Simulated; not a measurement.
**Ge3N4: response to strain**

Consider Ge3N4 (space group P6_3/m, No. 176).

```
CELL_PARAMETERS angstrom
      8.12945     0.00000     0.00000
     -4.06473     7.04031     0.00000
      0.00000     0.00000     3.11408
ATOMIC_POSITIONS crystal
  Ge 0.82908 0.23534 0.75000
  Ge 0.17092 0.76466 0.25000
  Ge 0.59375 0.82908 0.25000
  Ge 0.40625 0.17092 0.75000
  Ge 0.76466 0.59375 0.75000
  Ge 0.23534 0.40625 0.25000
  N  0.66667 0.33333 0.75000
  N  0.33333 0.66667 0.25000
  N  0.66953 0.97251 0.75000
  N  0.33047 0.02749 0.25000
  N  0.69703 0.66953 0.25000
  N  0.30297 0.33047 0.75000
  N  0.02749 0.69703 0.75000
  N  0.97251 0.30297 0.25000
```

Cartesian axes are those of the cell as printed.

Strains are applied to the cell and any free atomic positions relax; under biaxial strain the out-of-plane vector relaxes too; under stress the whole cell relaxes.

Method: PBE, PAW, cutoff 420 eV, without spin-orbit coupling.

Notes on the quantities. pressure: mean of the normal stresses, compression positive.

```json
[
 {"variant": "base", "electron mass": "0.21 mₑ along c, 0.24 mₑ across (at Γ)", "band gap": "1.82 eV", "pressure": "0.00 GPa", "volume per atom": "12.73 Å³", "space group": "P6_3/m (No. 176)"},
 {"variant": "biaxial strain −0.59 %, plane normal [001], relaxed out of plane", "electron mass": "0.21 mₑ out of plane, 0.25 mₑ in plane (at Γ)", "band gap": "1.95 eV", "pressure": "1.55 GPa", "volume per atom": "12.61 Å³", "space group": "P6_3/m (No. 176)"},
 {"variant": "biaxial strain +0.75 %, plane normal [001], relaxed out of plane", "electron mass": "0.21 mₑ out of plane, 0.23 mₑ in plane (at Γ)", "band gap": "1.65 eV", "pressure": "-1.90 GPa", "volume per atom": "12.88 Å³", "space group": "P6_3/m (No. 176)"},
 {"variant": "uniaxial strain ε_xx = +0.66 %", "electron mass": "0.21 mₑ along z, 0.24 mₑ across (at Γ)", "band gap": "1.74 eV", "pressure": "-1.10 GPa", "volume per atom": "12.81 Å³", "space group": "P2_1/m (No. 11)"},
 {"variant": "uniaxial stress, 3 GPa compression along x", "electron mass": "0.26 mₑ along x, 0.24 mₑ along y, 0.21 mₑ along z (at Γ)", "band gap": "1.90 eV", "pressure": "–", "volume per atom": "12.65 Å³", "space group": "P2_1/m (No. 11)"}
]
```

Effective masses come from finite differences of ±0.01 Å⁻¹. Stability under load was not tested beyond the relaxation.
